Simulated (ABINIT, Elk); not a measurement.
An ABINIT input for a self-consistent single point of MoSi₂ (P1, 3 atoms in the cell) (DFT, PBE, plane waves, PAW (JTH v2.0 PBE PAW)):

```
# MoSi2, JTH v2.0 PBE PAW
pp_dirpath "./"
pseudos "Si.GGA_PBE-JTH.xml, Mo.GGA_PBE-JTH.xml"
acell 4.4433760892 4.4433760892 4.4433760892 Angstrom
rprim
        -0.3539875915    0.3539875915    0.8656705898
         0.3539875915   -0.3539875915    0.8656705898
         0.3539875915    0.3539875915   -0.8656705898
natom 3
ntypat 2
znucl 14 42
typat 1 1 2
xred
         0.6516230000    0.6631540000    0.9912590000
         0.3421930000    0.3151010000    0.9765300000
         0.0061840000    0.0217440000    0.0322110000
ecut 20 Ha
pawecutdg 40 Ha
pawxcdev 0
ixc 11
occopt 7
tsmear 0.1 eV
nband 16
kptopt 1
ngkpt 7 7 9
nshiftk 1
shiftk 0 0 0
nstep 100
toldfe 1.0e-09
prtwf 0
prtden 0
enunit 2
```

Task: Give the Elk input for the same structure, mesh, smearing and functional.

Result: This is the input that was run; spellings and numerical settings could be chosen otherwise.

```
tasks
  0

xctype
  20

rgkmax
  8.0

gmaxvr
  14.0

nxoapwlo
  1

rmtscf
  0.91

stype
  0

swidth
  0.00367493

scale
  8.396763877

avec
   -0.3539875915    0.3539875915    0.8656705898
    0.3539875915   -0.3539875915    0.8656705898
    0.3539875915    0.3539875915   -0.8656705898

sppath
  './'

atoms
  2   : nspecies
  'Si.in'   : spfname
  2   : natoms; atposl, bfcmt below
  0.6516230000  0.6631540000  -0.0087410000    0.0 0.0 0.0
  0.3421930000  0.3151010000  -0.0234700000    0.0 0.0 0.0
  'Mo.in'   : spfname
  1   : natoms; atposl, bfcmt below
  0.0061840000  0.0217440000  0.0322110000    0.0 0.0 0.0

ngridk
  7 7 9
```

Basis settings and potentials, where a program has them, do not carry over. This input uses DFT, PBE, all-electron FP-LAPW, Elk's shipped species files, LAPW+lo basis.

The starting cell has typed, rounded lattice constants, without a prior relaxation at this level. Its atoms were displaced at random from the sites of space group no. 139. For this run, on top of that: lattice scaled by 0.98.
